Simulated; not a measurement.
Most stable of the computed structures of the (000-1) surface of wurtzite AlN (N plane on top) against the chemical potentials. Δμ(H) counts from half an H2 molecule at 0 K; Δμ(Al) runs from -2.74 eV (N-rich) to 0 (Al-rich), a span set by the bulk's formation energy. Candidates: 2x2 N adatom at H3; 2x2 Al adatom at H3; 2x2 with 3 H on 4 top atoms; 2x2 with 1 H on 4 top atoms; 2x2 with 3 NH2 on 4 top atoms; 2x2 with 2 H on 4 top atoms; 2x2 Al adatom at T1; Al trimer, 2x2. Reservoirs: Al: fcc Al, N: ½ N2(g). These are constructed structures in small cells; real faces may alloy, dewet or reconstruct in larger ones, and not all known structures of the face are among them. Slabs of about 13 Å, Fermi-Dirac smearing of 0.025 eV. Bottom of the slabs: H caps. Relaxed from the named starts with such symmetry as they have, on meshes of like density; energies extrapolated to zero smearing; spin-polarised only for the Al adatom at T1 and for 2 H on 4 top atoms; no spin-orbit coupling, no U.

Calculation: PBE (plane waves to 420 eV, PAW).

| Δμ(H) (eV) | Δμ(Al) = -2.74 eV | Δμ(Al) = -2.05 eV | Δμ(Al) = -1.37 eV | Δμ(Al) = -0.68 eV | Δμ(Al) = 0.00 eV |
|---|---|---|---|---|---|
| -2.0 | ___ | 2x2 Al adatom at H3 | 2x2 Al adatom at H3 | ___ | 2x2 Al adatom at H3 |
| -1.5 | 2x2 with 3 H on 4 top atoms | 2x2 with 3 H on 4 top atoms | 2x2 Al adatom at H3 | 2x2 Al adatom at H3 | 2x2 Al adatom at H3 |
| -1.0 | 2x2 with 3 H on 4 top atoms | 2x2 with 3 H on 4 top atoms | 2x2 with 3 H on 4 top atoms | ___ | 2x2 with 3 H on 4 top atoms |
| -0.5 | 2x2 with 3 H on 4 top atoms | 2x2 with 3 H on 4 top atoms | 2x2 with 3 H on 4 top atoms | 2x2 with 3 H on 4 top atoms | 2x2 with 3 H on 4 top atoms |
| 0.0 | 2x2 with 3 H on 4 top atoms | 2x2 with 3 H on 4 top atoms | 2x2 with 3 H on 4 top atoms | 2x2 with 3 H on 4 top atoms | 2x2 with 3 H on 4 top atoms |

**Question.** What belongs in the gaps?

**Answer.** 
- -2.0, Δμ(Al) = -2.74 eV: 2x2 Al adatom at H3
- -2.0, Δμ(Al) = -0.68 eV: 2x2 Al adatom at H3
- -1.0, Δμ(Al) = -0.68 eV: 2x2 with 3 H on 4 top atoms
